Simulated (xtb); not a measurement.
xtb 6.7.1, GFN2-xTB: W(O)(NtBu)(F)2 (CC(C)(C)[N]=[W](=[O])([F])[F]), 18 atoms. The geometry is a generated start, not checked to be a minimum at this level.

```yaml
method: GFN2-xTB
"--acc": 1 (default)
"--etemp (K)": 300 (default)
detailed input (--input): "none: ANC optimiser, Lindh (1995) Hessian, microcycle=20, maxdispl=1.0, hlow=0.01 (default)"
basis_functions: 51
valence_electrons: 56
```

```xyz
18

W     -0.8723     1.0028     2.0613
O      0.5153     0.4240     2.8076
N     -0.8025     0.7767     0.2848
C      0.0317    -0.0555    -0.5268
C     -0.3763    -0.0651    -2.0059
C      1.4806     0.4478    -0.3699
C     -0.0959    -1.4839     0.0637
H      0.2532    -0.7482    -2.5696
H     -1.4126    -0.3781    -2.0982
H     -0.2807     0.9327    -2.4244
H      2.1915    -0.2273    -0.8398
H      1.5712     1.4324    -0.8232
H      1.6923     0.5336     0.7071
H      0.6285    -2.1638    -0.3794
H      0.0633    -1.4193     1.1620
H     -1.1016    -1.8619    -0.1223
F     -1.1156     2.8349     2.4073
F     -2.3702     0.0183     2.6657
```

Charge 0 and multiplicity 1 are set for this test and not shown to be the ground state.

The structure is relaxed from this start with --opt LEVEL for the levels crude, sloppy, loose, lax, normal, tight, vtight, extreme, once each. Up to the end of the extreme run atoms move by at most 0.25 Å along an axis.

### Question
What is the loosest level that ends within 1 meV of the extreme run, and how many cycles does it take?

### Answer
normal: 13 cycles against 17, ending 0.024 meV above.

| level | cycles | energy above the extreme run (meV) | gradient norm (eV/Å) |
|---|---|---|---|
| crude | 1 | 5.0 | 0.085 |
| sloppy | 1 | 5.0 | 0.085 |
| loose | 1 | 5.0 | 0.085 |
| lax | 1 | 5.0 | 0.085 |
| normal | 13 | 0.024 | 0.021 |
| tight | 14 | 0.012 | 0.0078 |
| vtight | 17 | under 0.01 | 0.0020 |
| extreme | 17 | — | 0.0020 |
